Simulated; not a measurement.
A thermal frame of MoSi2 (C11b type), cell Si36Mo18, with the crystal as the starting point [in the run: it stayed crystalline; mean temperature 1747 K (target 1720 K); density 5.91 g/cm³, volume +6 % from the start crystal's; under uneven stress (diagonal components 1.3 GPa apart)], from MD with PBE at 1720 K. The numbers are results of PBE (plane waves, PAW), not measurements.

| Property | Result |
|---|---|
| plane-wave cutoff | 420 eV |
| k-points | 2x2x2 mesh shifted by half a step |
| Fermi-Dirac width | 0.148 eV |
| spin | not polarised; no spin-orbit coupling |

A check of the k-sampling: on the last frame of the same run a denser mesh moved the PBE forces by 0.032 eV/Å rms, the static pressure by 0.08 GPa and the free energy by 1 meV/atom.

```xyz
54
Lattice="9.8164 0.0000 0.0000 0.0000 9.8156 0.0000 0.0000 0.0000 7.9909" Properties=species:S:1:pos:R:3:forces:R:3 pbc="T T T"
Si    2.1646    1.2572    0.4917  -1.560   0.266   1.649
Si    0.3447   -0.6088    1.9884   0.354   1.012   0.640
Si    0.0932   -0.5069    4.5792   1.287   0.134   0.353
Si    1.9549    1.2305    5.9966  -1.758  -0.599  -0.888
Mo    0.3403   -0.4459   -0.4801   0.139  -0.732  -2.007
Mo    2.0384    1.2172    3.2110  -0.524  -1.315   0.227
Si    1.9819    4.4350    0.7730  -0.002  -0.493  -1.023
Si    0.2036    2.7648    2.0300   0.716  -0.182  -0.532
Si    0.0743    3.1977    4.5591   0.909  -3.082   0.719
Si    1.7234    4.3425    6.0567   0.966   0.308  -0.534
Mo    0.2059    2.7306   -0.7017   0.404   0.818   0.332
Mo    1.8963    4.4258    3.3262  -0.405   0.495  -0.657
Si    1.8976    7.6366    0.6690   0.052   0.383  -0.786
Si    0.3172    6.0182    1.9347  -0.262   0.183   1.015
Si    0.1809    5.7382    4.8673   0.406   2.174  -2.455
Si    2.1543    7.5486    5.8655  -1.161  -0.273   0.587
Mo    0.1942    6.0041   -0.7355   2.032   0.585   1.485
Mo    1.9362    7.6183    3.1833  -0.454   1.120   2.552
Si    5.1259    1.1686    0.6398   0.980  -0.572  -0.613
Si    3.7190   -0.6964    2.1047  -1.198   1.917  -0.101
Si    3.2792   -0.4259    4.7154   0.563  -0.045  -1.149
Si    5.0003    1.0747    6.0086   1.869   1.177  -0.761
Mo    3.5643   -0.4306   -0.6944  -0.353  -1.288   0.197
Mo    5.2713    1.3422    3.3220   0.229  -2.373   0.351
Si    5.1865    4.5190    0.6166   0.416  -0.380   1.331
Si    3.8746    2.6983    1.9301  -2.382   1.911   0.588
Si    3.4908    2.7080    4.5797   0.274   1.085  -1.665
Si    5.3807    4.5113    6.2719  -0.904   0.268  -2.868
Mo    3.4521    2.9202   -1.0959   1.934  -0.949   6.543
Mo    5.2546    4.6486    3.2458   0.842  -3.406  -0.740
Si    5.0536    7.4943    0.7773   1.329   2.001  -2.029
Si    3.5629    6.2295    2.0785  -0.365  -2.177  -0.402
Si    3.6827    5.7791    4.5210  -1.055   1.510   1.884
Si    5.0807    7.7865    6.0349   0.849  -0.940   0.013
Mo    3.5451    6.0542   -0.5576  -0.254   0.467  -1.668
Mo    5.3371    7.6146    3.2604  -2.954   3.360   3.217
Si    8.4118    0.8423    0.8623   0.997   1.631  -1.275
Si    6.7743   -0.3712    2.0782  -0.141  -0.900   0.283
Si    6.6674   -0.4662    4.8074   0.913   0.382  -1.393
Si    8.4638    0.9754    6.1992   0.070   1.481  -1.169
Mo    6.7639   -0.4532   -0.6762  -0.328   0.151   0.928
Mo    8.5458    1.1848    3.3958  -1.300   0.186  -0.601
Si    8.5263    4.4407    0.5729  -0.650  -0.491   0.729
Si    6.8822    2.7424    1.9436   0.159   0.818  -0.089
Si    6.9916    2.9453    4.4995  -1.737  -1.130   0.600
Si    8.1812    4.3796    6.0410   1.220   0.721   0.272
Mo    6.8097    2.7600   -0.7283  -0.418   0.101   1.460
Mo    8.3973    4.6008    3.2735   0.413  -0.715  -0.150
Si    8.5833    7.5410    0.6728  -0.396   1.300   0.998
Si    6.7221    6.3572    2.0197   2.409  -3.170  -1.159
Si    7.1107    6.3401    4.8001  -1.183  -0.659  -0.606
Si    8.6001    7.8674    6.2877  -0.617  -0.535  -1.787
Mo    6.9241    6.2378   -0.5566  -1.670  -1.645  -1.774
Mo    8.4154    7.7735    3.1673   1.297   0.104   1.927
```

The free energy on this k-sampling (the code's own zero, frozen cores included) comes out as -112111.3 eV and the static pressure (no kinetic part) is -1.33 GPa. The rms force component is 1.352 eV/Å and the largest force comes out as 6.89 eV/Å on atom 29.

Static stress tensor (GPa, compression positive):
```
-2.03  -0.83  -0.78
-0.83  -1.99  -0.06
-0.78  -0.06   0.04
```
